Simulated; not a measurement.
Unnamed-code run on LaNi2Ge2 (I4mm, 5 atoms in the cell): self-consistent single point.

Method of the run: LDA (PW92), default PAW files made with PBE (plane waves; the unnamed code).

```
La(NiGe)2
1.0
   -2.09844     2.09844     4.95560
    2.09844    -2.09844     4.95560
    2.09844     2.09844    -4.95560
La Ni Ge
1 2 2
Cartesian
  0.00000   0.00000   0.05000
  2.09844   0.00000   2.47780
  0.00000   2.09844   2.47780
  0.00000   0.00000   6.30957
  0.00000   0.00000   3.60163
```

Reference input (self-consistent single point, DFT, LDA (PW92), plane waves, default PAW files made with PBE): basis.ecutwfc = 30.9 Ry; kpoints.mp_grid.grid = 9 9 9; hamiltonian.xc = lda; hamiltonian.pseudopotentials = {kind: paw} (the program's default PAW files); scf.occupations.method = gaussian; scf.occupations.width = 0.0073 Ry. This run's input differs from it in these lines:

Unnamed-code input:
```diff
@@ -15,3 +15,3 @@
 kpoints:
-  mp_grid: { grid: [9, 9, 9] }
+  mp_grid: { grid: [7, 7, 7] }
 hamiltonian:
@@ -20,3 +20,3 @@
 scf:
-  occupations: { method: gaussian, width: 0.0073 Ry }
+  occupations: { method: tetrahedron }
 output:
```

Output (repeated stretches shortened):

```
SCF iter   1: F=—  HF=-26057.917639 eV  |F-HF|=—  |Δ(HF+E_count)|=         —  Δρ=9.51e-3  dr2=3.76e-2  ethr=1.77e-3  ⟨swp⟩=6.0  Hψ=6184  notcnv=0
all-band conjugate gradients solve this SCF's bands
preconditioner: auto → Kerker (q_TF=auto, 2.660 Å⁻¹)
SCF iter   2: F=—  HF=-26057.916320 eV  |F-HF|=—  |Δ(HF+E_count)|=   1.32e-3  Δρ=1.08e-2  dr2=1.09e-1  ethr=5.02e-5  ⟨swp⟩=2.4  Hψ=3864  notcnv=0  defer=84
SCF iter   3: F=—  HF=-26057.907008 eV  |F-HF|=—  |Δ(HF+E_count)|=   9.31e-3  Δρ=4.54e-3  dr2=1.03e-2  ethr=5.02e-5  ⟨swp⟩=2.8  Hψ=2511  notcnv=0  defer=84
   [... lines left out ...]
SCF iter   7: F=—  HF=-26057.904187 eV  |F-HF|=—  |Δ(HF+E_count)|=   3.47e-6  Δρ=1.14e-4  dr2=8.67e-6  ethr=9.04e-9  ⟨swp⟩=2.4  Hψ=3358  notcnv=0  defer=84
SCF iter   8: F=-26057.904184 eV  HF=-26057.904184 eV  |F-HF|=5.99e-9  |Δ(HF+E_count)|=   2.82e-6  Δρ=5.16e-6  dr2=2.32e-8  ethr=1.33e-10  ⟨swp⟩=7.3  Hψ=8986  notcnv=0
the band table was not solved further: it holds the bands as the self-consistency loop left them (on a frozen-density pass, as that pass's own solve left …
SCF 1 converged in 8 iterations: F = -26057.904184 eV  dr2 = 2.32e-8
Stability not checked (fill_not_monotonic)
Free energy (F): -26057.904184 eV
Internal energy: -26057.904021 eV  (E = F + TS)
E sigma→0 (E₀):  -26057.904184 eV
Entropy (-TS):   -0.000163 eV (-0.033 meV/atom)
Fermi energy:    13.510890 eV
--- Forces (eV/Å), atoms counted from 1 ---
  atom   1  La     0.00000000    -0.00000000    -0.23756078
  atom   2  Ni    -0.00000000     0.00000000     0.06157873
  atom   3  Ni     0.00000000    -0.00000000     0.06157873
  atom   4  Ge     0.00000000     0.00000000     0.18343256
  atom   5  Ge    -0.00000000    -0.00000000    -0.06901936
--- Stress (GPa, compression-positive) ---
       -7.209242       0.000000      -0.000000
        0.000000      -7.209242       0.000000
       -0.000000       0.000000      -6.511399
  P = ⅓ Tr σ = -6.9766 GPa (-69.766 kbar)
  The stress holds the Pulay correction. Without it, at fixed plane waves, as pw.x and ABINIT print it: P = -7.0185 GPa
```

The run converged in 8 iterations. Against the reference run the free energy goes up by 1.3 meV/atom, the pressure hardly changes (-6.93 to -6.98 GPa) and the largest force goes from 0.229 to 0.238 eV/Å. Mesh and occupations change together here, so neither shift is a pure mesh effect: the reference's free energy holds a smearing term (-TS) of -0.022 eV, which the tetrahedron run all but lacks. In a metal, forces and stress under tetrahedron occupations also need not agree with the energy; a smearing scheme is the safer choice for them.

The starting cell comes from a database of computed structures (which also holds hypothetical and non-ambient phases and stackings), without a prior relaxation at this level. Its lattice was rescaled by up to half a per cent. One atom was moved a little off its site on purpose. Spin polarisation is off. With a pressure of about -7 GPa the cell is away from its equilibrium volume at this level. The unnamed code's pressure includes its estimate of the finite-basis (Pulay) stress.
